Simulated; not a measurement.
**Antifluorite Li₂O: elastic constant C44 by level of theory**

No measured value is used here.

| level (code) | value (GPa) | cell (Å³/atom) |
|---|---|---|
| LDA | 67.6 | 7.56 |
| PBE | 55.1 | 8.25 |
| LC-ωPBE | … | 7.99 |
| Hartree–Fock | 69.1 | 7.89 |

Problem. Fill in the missing entries.

Solution. 
- LC-ωPBE, value (GPa): 64.0

Each level is taken at its own relaxed cell. K meshes differ between the levels. The program's density-functional and Hartree–Fock values are scalar-relativistic unless marked +SOC, with PAW data made under PBE.
